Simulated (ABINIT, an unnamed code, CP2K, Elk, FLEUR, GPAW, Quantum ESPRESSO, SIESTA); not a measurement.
**Code comparison for Hf (Fm-3m, 1 atom in the cell)**

Self-consistent single point, at a second geometry (lattice scaled by 0.98). First geometry:

```
CELL_PARAMETERS angstrom
      0.00000     2.22000     2.22000
      2.22000     0.00000     2.22000
      2.22000     2.22000     0.00000
ATOMIC_POSITIONS crystal
  Hf 0.00000 0.00000 0.00000
```

Shared settings, as the unnamed code writes them: kpoints.mp_grid.grid = 13 13 13; scf.occupations.method = fermi_dirac; scf.occupations.width = 0.05 eV. Potentials and cutoffs stand in the table.

```csv
code,model,ΔF from the first geometry (meV/atom),pressure (GPa),cutoff
SIESTA,"LDA PW92, numerical atomic orbitals DZP, PseudoDojo LDA standard norm-conserving potentials (rewritten from UPF to PSML)",-50.3,-2.45,grid 350 Ry
unnamed code,"LDA (PW92), default PAW files made with PBE",-18.8,1.06,default
FLEUR,"LDA (Perdew-Zunger), all-electron FLAPW (FLEUR), scalar-relativistic valence",-17.5,–,Kmax 4.5 1/bohr
ABINIT,"LDA (PW92), PAW (JTH v2.0 LDA PAW)",-18.6,0.93,544 eV
CP2K,"LDA (Pade form), GPW, DZVP-MOLOPT-SR-GTH basis, GTH-PADE potentials (GTH_POTENTIALS)",-62.6,-4.77,grid 500 Ry
Quantum ESPRESSO,"LDA (PZ), GBRV 1.5 ultrasoft (LDA) pseudopotentials",-14.5,0.81,40 Ry
GPAW,"LDA (Perdew-Wang 92), GPAW PAW datasets LDA (gpaw-data 1.0.1)",-15.4,1.60,600 eV
Elk,"LDA (PW92), all-electron FP-LAPW, Elk's shipped species files, LAPW+lo basis",-27.7,–,rgkmax 8
```

For Quantum ESPRESSO (by 0.9 GPa) the energy change implies a higher mean pressure, against the two pressures, than for the other programs: a sign of finite-basis (Pulay) stress.

A dash marks a value that a program does not give, or that is left out as unsure.

On the unnamed code's run: spin-orbit coupling is off.

The spread over the programs that give each value: ΔF from the first geometry within 48.1 meV/atom; pressure within 6.37 GPa.

SIESTA and CP2K use small atom-centred bases, whose incompleteness enters pressures, forces and empty levels differently from a plane-wave cutoff. FLEUR and Elk treat all electrons, but the usual bases taken here (sphere radii, linearisation, local orbitals, empty states) were not tested for convergence, so the values are no reference for the others. The unnamed code's pressure is given at a fixed set of plane waves, as the other plane-wave codes print theirs; with its correction for the finite basis it is 1.10 GPa. The same LDA comes in different parametrisations, which differ slightly. In the pressure, SIESTA (by 3.45) and CP2K (by 5.77) lie more than 1 GPa from the median of the plane-wave programs.

The starting cell comes from a database of published, mostly measured structures (it also holds non-ambient and calculated ones), without a prior relaxation at this level. For this run, on top of that: lattice scaled by 0.98.

Keys are those of the unnamed code.
